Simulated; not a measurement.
The parent structure is CsSnI₃ in the cubic perovskite structure (space group Pm-3m, No. 221).

```yaml
crystal:
  lattice:
    - [6.27131, 0.00000, 0.00000]
    - [0.00000, 6.27131, 0.00000]
    - [0.00000, 0.00000, 6.27131]
  atoms:
    - { symbol: Cs, position: [0.00000, 0.00000, 0.00000] }
    - { symbol: Sn, position: [0.50000, 0.50000, 0.50000] }
    - { symbol: I, position: [0.50000, 0.00000, 0.50000] }
    - { symbol: I, position: [0.00000, 0.50000, 0.50000] }
    - { symbol: I, position: [0.50000, 0.50000, 0.00000] }
```

Cartesian axes are those of the cell as printed.

Method: DFT with PBE, PAW potentials and a 420 eV plane-wave cutoff, spin-orbit coupling left out.

Base values:

| Quantity | Value |
|---|---|
| Hole mass | 0.048 mₑ (at R) |

Modification: uniaxial strain ε_zz = +1.80 %, all other strain components held at zero, atoms relaxed at fixed cell.

Q: What happens to the hole mass?

A: The hole mass goes from 0.048 mₑ (at R) to 0.056 mₑ (at R).

Q: What does the calculation give for the stress after the change?

A: The stress (xx, yy, zz, yz, xz, xy; compression positive) is (0.02, 0.02, -0.49, 0.00, 0.00, 0.00) GPa.

Q: Estimate the effect on the energy relative to the base.

A: The energy goes up by 1.1 meV/atom.

Spin-orbit coupling, missing from the scalar runs, can matter with I. The levels and masses belong to the bands next to the band gap. Effective masses come from finite differences of ±0.01 Å⁻¹. Stability against distortions was not tested. Many cubic perovskites are stable only at high temperature; tilts and polar distortions were not tested.
